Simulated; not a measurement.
Here is the system:

```xyz
2
Lattice="0.0170 2.7316 2.7049 2.7316 0.0170 2.7049 2.7486 2.7486 0.0000" Properties=species:S:1:pos:R:3 pbc="T T T"
Si     0.0000     0.0000     0.0046
Si     1.3743     1.3743     1.3479
```

Calculation: r2SCAN with spin-orbit coupling, rigid bands (plane waves, PAW). Condition of this run: uniaxial stress along [110] of -1.8 GPa (compression positive) (the target of the relaxation). How the cell was made: cell and atoms relaxed with PBEsol, then loaded as said.

**Question.** What conductivity effective mass do dilute electrons have at 300 K?

**Answer.** 0.21 (x), 0.21 (y), 1.11 (z) mₑ, from the conductivity along each cubic axis. x and y aren't principal axes here: the electrons are lighter along [110], the direction of the tension, than along [1-10].

**Question.** What conductivity effective mass do dilute holes have at 300 K?

**Answer.** About 0.33 mₑ from the conductivity along each cubic axis. The holes are not isotropic, though: they are much heavier along [110] than along [1-10].

**Question.** And the band gap?

**Answer.** 0.64 eV at this level; semilocal functionals usually fall short of the measured gap.

Rigid bands, one relaxation time for all states, no polarons. Geometry: cell and atoms relaxed with PBEsol.
